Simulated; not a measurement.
Structure of amorphous In₉Ga₉Zn₉O₃₃N₂ (periodic cell):

```yaml
crystal:
  lattice:
    - [9.41021, -0.09898, 0.08843]
    - [-0.09898, 9.25853, 0.03162]
    - [0.08843, 0.03162, 9.41489]
  atoms:
    - { symbol: In, position: [0.31877, 0.96107, 0.61782] }
    - { symbol: In, position: [0.46671, 0.26643, 0.73083] }
    - { symbol: In, position: [0.31280, 0.61649, 0.81979] }
    - { symbol: In, position: [0.49767, 0.91835, 0.24971] }
    - { symbol: In, position: [0.04937, 0.46348, 0.43320] }
    - { symbol: In, position: [0.96329, 0.76485, 0.69055] }
    - { symbol: In, position: [0.33215, 0.27219, 0.36530] }
    - { symbol: In, position: [0.65223, 0.56172, 0.27287] }
    - { symbol: In, position: [0.78662, 0.13201, 0.96633] }
    - { symbol: Ga, position: [0.11690, 0.85630, 0.01453] }
    - { symbol: Ga, position: [0.11794, 0.81281, 0.35514] }
    - { symbol: Ga, position: [0.01081, 0.11714, 0.23710] }
    - { symbol: Ga, position: [0.40013, 0.65928, 0.45586] }
    - { symbol: Ga, position: [0.62860, 0.67352, 0.67732] }
    - { symbol: Ga, position: [0.58002, 0.48892, 0.94274] }
    - { symbol: Ga, position: [0.77758, 0.73792, 0.01964] }
    - { symbol: Ga, position: [0.47807, 0.21075, 0.08046] }
    - { symbol: Ga, position: [0.96879, 0.44284, 0.78117] }
    - { symbol: Zn, position: [0.48879, 0.90156, 0.90974] }
    - { symbol: Zn, position: [0.29277, 0.58144, 0.16566] }
    - { symbol: Zn, position: [0.01028, 0.12666, 0.66013] }
    - { symbol: Zn, position: [0.88525, 0.39220, 0.14026] }
    - { symbol: Zn, position: [0.67325, 0.20663, 0.35090] }
    - { symbol: Zn, position: [0.67895, 0.03434, 0.62880] }
    - { symbol: Zn, position: [0.15455, 0.24331, 0.99479] }
    - { symbol: Zn, position: [0.80077, 0.86557, 0.39499] }
    - { symbol: Zn, position: [0.75259, 0.41791, 0.56073] }
    - { symbol: O, position: [0.10622, 0.58742, 0.75416] }
    - { symbol: O, position: [0.11157, 0.29001, 0.27664] }
    - { symbol: O, position: [0.74321, 0.53247, 0.05597] }
    - { symbol: O, position: [0.81442, 0.55256, 0.71235] }
    - { symbol: O, position: [0.30595, 0.85093, 0.41559] }
    - { symbol: O, position: [0.59136, 0.58953, 0.48751] }
    - { symbol: O, position: [0.99317, 0.96886, 0.36672] }
    - { symbol: O, position: [0.53620, 0.33537, 0.24722] }
    - { symbol: O, position: [0.52035, 0.49622, 0.74990] }
    - { symbol: O, position: [0.63834, 0.24729, 0.56379] }
    - { symbol: O, position: [0.01427, 0.68702, 0.47295] }
    - { symbol: O, position: [0.62177, 0.28583, 0.93454] }
    - { symbol: O, position: [0.97069, 0.33683, 0.95117] }
    - { symbol: O, position: [0.10484, 0.94880, 0.67629] }
    - { symbol: O, position: [0.83575, 0.44087, 0.34604] }
    - { symbol: O, position: [0.74356, 0.77874, 0.21141] }
    - { symbol: O, position: [0.13717, 0.73042, 0.17442] }
    - { symbol: O, position: [0.61886, 0.72821, 0.89141] }
    - { symbol: O, position: [0.41504, 0.73957, 0.64729] }
    - { symbol: O, position: [0.46046, 0.68820, 0.24821] }
    - { symbol: O, position: [0.83368, 0.07796, 0.76415] }
    - { symbol: O, position: [0.36119, 0.09889, 0.21764] }
    - { symbol: O, position: [0.30936, 0.19531, 0.57491] }
    - { symbol: O, position: [0.75742, 0.82550, 0.60765] }
    - { symbol: O, position: [0.98799, 0.32861, 0.61364] }
    - { symbol: O, position: [0.94448, 0.79457, 0.92755] }
    - { symbol: O, position: [0.58327, 0.02332, 0.05332] }
    - { symbol: O, position: [0.63590, 0.00113, 0.40399] }
    - { symbol: O, position: [0.27625, 0.50541, 0.39293] }
    - { symbol: O, position: [0.07355, 0.05211, 0.05510] }
    - { symbol: O, position: [0.82794, 0.18169, 0.18552] }
    - { symbol: O, position: [0.29035, 0.82403, 0.92247] }
    - { symbol: O, position: [0.49157, 0.03224, 0.74378] }
    - { symbol: N, position: [0.34179, 0.31679, 0.95911] }
    - { symbol: N, position: [0.36999, 0.47516, 0.99853] }
```

Level of theory: PBE, scalar-relativistic without spin-orbit coupling (plane waves to 420 eV, PAW). Neutral PBE cell: geometry relaxed at the zone centre alone, pressure and energy then taken on a 2×2×2 Γ-centred mesh; Fermi-Dirac width 0.02 eV; no spin polarisation.

The cell was made by melting and quenching with the CHGNet potential and then relaxed with DFT. O and N atoms were pushed apart under 1.9 Å during the dynamics, to hinder bonds among them. The hot cell started wider than the set density and was brought back towards it in steps. It is the lowest in DFT energy of 2 quenches. It is a model cell: composition and starting density were chosen by hand, and all elements were melted together. No dispersion term was used. Its density started from a set value of 5.98 and ended at 5.68 g/cm³. The simulated quench (nominally 320 K/ps over its main leg) is rapid and tends to freeze in more defects than a deposited or slowly cooled glass has. Values belong to this one cell and scatter from quench to quench. Volume and shape were free in the relaxation.

Question: Give the pressure and the spacing of the highest filled and lowest empty levels.

Answer: 
The pressure on a 2×2×2 Γ-centred mesh is 0.11 GPa. The largest force and stress component on that mesh (the relaxation ran on the zone centre alone) is 0.17 eV/Å and 0.2 GPa and the gap on a 2×2×2 Γ-centred mesh (PBE) is closed: the highest nominally filled band and the next one overlap by 0.91 eV.

Question: At PBE and the zone centre, how localised are the states just below and above the Fermi level (participation number: the atoms over which a state spreads)?

Answer: The highest filled state is spread over 28.0 atoms' worth, largest on N61, with weights by element (charge in smoothed Voronoi cells) O 0.39, N 0.22, In 0.17. The lowest empty state is spread over 30.7 atoms' worth, largest on In5, with weights by element (charge in smoothed Voronoi cells) O 0.54, In 0.22, Zn 0.14.

On the 2×2×2 mesh the levels at the Fermi energy are partly filled, while the zone centre alone shows a spacing of 2.62 eV, which is an artefact of the sparse sampling. The two N atoms of this cell are bonded to each other. A closed spacing in one fast-quenched cell at PBE doesn't show the material to be a metal.

Bonds are counted up to In-In 3.12 Å, In-Ga 2.90 Å, In-Zn 2.90 Å, In-O 2.78 Å, In-N 2.56 Å, Ga-Ga 2.68 Å, Ga-Zn 2.68 Å, Ga-O 2.44 Å, Ga-N 2.32 Å, Zn-Zn 2.68 Å, Zn-O 2.50 Å, Zn-N 2.32 Å, O-O 1.58 Å, O-N 1.64 Å, N-N 1.70 Å. Two cations that share two anions don't count as bonded, nor two that share one unless they lie closer than In-In 3.04 Å, In-Ga 2.82 Å, In-Zn 2.82 Å, Ga-Ga 2.61 Å, Ga-Zn 2.61 Å, Zn-Zn 2.61 Å.
